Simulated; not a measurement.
Step 1 of the relaxation of Mg on the Ca site in rock-salt CaO, charge 0: positions (Å) and forces (eV/Å). Calculation: PBE, PAW (plane waves to 420 eV). 2×2×2 shifted k-points, no spin polarisation. The relaxation began from host sites, with small random moves.

```
64
Lattice="9.6625 0.0000 0.0000 0.0000 9.6625 0.0000 0.0000 0.0000 9.6625" Properties=species:S:1:pos:R:3:forces:R:3 pbc="T T T"
Mg     0.0016     0.0554    -0.0231   -0.1624   -0.0026    0.1053
Ca     0.0178     2.4723     2.4071   -0.0688   -0.4967    0.0386
Ca     2.3565    -0.0073     2.4227    0.2857    0.1339   -0.0625
Ca     2.4207     2.4707    -0.0232    0.0034   -0.4502    0.0919
O      0.0037     0.0283     2.4684   -0.0486   -0.0303   -0.7855
O      0.0090     2.4027    -0.0579   -0.0702   -0.7035    0.4409
O      2.4704     0.0223    -0.0100   -0.9693   -0.1223    0.0050
O      2.4085     2.4211     2.4149    0.0009    0.0947   -0.0766
Ca    -0.0061    -0.0059     4.8343    0.1147    0.1634   -0.1923
Ca    -0.0347     2.3830     7.2834    0.1876    0.3399   -0.3190
Ca     2.3810    -0.0228     7.2902    0.3779    0.4413   -0.3413
Ca     2.4231     2.4203     4.8332   -0.0931   -0.1316    0.0672
O     -0.0392     0.0315     7.2796    0.3528   -0.3441    0.6271
O     -0.0013     2.4243     4.8293   -0.0403   -0.0379   -0.0194
O      2.4182     0.0056     4.8247   -0.1528   -0.1194    0.1348
O      2.4152     2.4115     7.2388   -0.0079    0.0218    0.0880
Ca     0.0044     4.8311    -0.0078   -0.2025    0.0883   -0.1532
Ca     0.0029     7.1891     2.3998   -0.1658    0.5542   -0.0029
Ca     2.4090     4.8368     2.4181    0.2130    0.0220   -0.0156
Ca     2.4007     7.3001    -0.0233    0.0651   -0.3089    0.3664
O      0.0044     4.8270     2.4090    0.0101   -0.0277    0.0068
O      0.0070     7.2200     0.0532    0.1187    0.7157   -0.4277
O      2.4114     4.8235    -0.0019    0.0139    0.1225   -0.0116
O      2.4097     7.2472     2.4224    0.0116   -0.0349   -0.0712
Ca     0.0074     4.8270     4.8283   -0.0689   -0.0499    0.2411
Ca     0.0549     7.2709     7.2505   -0.5475   -0.3073    0.1296
Ca     2.4229     4.8365     7.2477   -0.1142   -0.1456   -0.0757
Ca     2.4134     7.2421     4.8239    0.0855    0.0800   -0.0690
O      0.0019     4.8400     7.2480    0.0576    0.0604    0.0261
O     -0.0049     7.2431     4.8247    0.0774    0.0508    0.1580
O      2.4072     4.8284     4.8300    0.0373    0.0735   -0.0076
O      2.4101     7.2461     7.2397   -0.0413    0.0838    0.0946
Ca     4.8245    -0.0057     0.0015    0.0590    0.0684    0.0009
Ca     4.8263     2.4096     2.4111   -0.0990   -0.0313    0.1088
Ca     7.2637     0.0511     2.4421    0.0412   -0.4400   -0.2157
Ca     7.2031     2.3757     0.0098    0.2681    0.1626   -0.1687
O      4.8373    -0.0029     2.4216   -0.0134    0.0347   -0.0182
O      4.8402     2.4153     0.0010   -0.0635    0.0501    0.0056
O      7.2048    -0.0428    -0.0002    0.8005    0.3887    0.0199
O      7.2550     2.4168     2.4120   -0.0202    0.0596   -0.0211
Ca     4.8328    -0.0086     4.8334   -0.1344    0.0550    0.0252
Ca     4.8272     2.4168     7.2389    0.0456   -0.1808   -0.0214
Ca     7.2871    -0.0304     7.2144   -0.4751    0.1604    0.3263
Ca     7.2468     2.4239     4.8348    0.0087    0.0118    0.0446
O      4.8357    -0.0027     7.2395   -0.0864   -0.0709    0.0598
O      4.8279     2.4076     4.8290    0.0507    0.0805   -0.0166
O      7.2453    -0.0013     4.8400    0.1044   -0.0021   -0.0236
O      7.2444     2.4072     7.2449   -0.0281   -0.0017    0.0179
Ca     4.8292     4.8255     0.0066    0.1017    0.1026   -0.0171
Ca     4.8383     7.2433     2.4199   -0.0106    0.1134    0.0035
Ca     7.2532     4.8377     2.4157   -0.1580    0.0228   -0.0802
Ca     7.2011     7.2849    -0.0075    0.4483   -0.2020    0.1242
O      4.8347     4.8311     2.4239   -0.0368   -0.0160   -0.0557
O      4.8315     7.2460    -0.0090   -0.1590   -0.0228    0.0185
O      7.2468     4.8340    -0.0086   -0.0264   -0.1138    0.0776
O      7.2527     7.2441     2.4094   -0.0517   -0.0246    0.1190
Ca     4.8329     4.8300     4.8400    0.0151   -0.0095   -0.0850
Ca     4.8328     7.2392     7.2513    0.0670    0.1041   -0.0850
Ca     7.2552     4.8345     7.2471    0.0386    0.0008    0.0919
Ca     7.2514     7.2501     4.8383   -0.0223   -0.0985   -0.1075
O      4.8246     4.8264     7.2431   -0.0128    0.0366    0.0425
O      4.8308     7.2428     4.8392   -0.0093   -0.0379   -0.0124
O      7.2404     4.8268     4.8356    0.0531    0.0263   -0.0489
O      7.2523     7.2423     7.2524    0.0457    0.0397   -0.0997
```

The cell's energy here lies 0.51 eV above the relaxed end, reached after 4 steps.
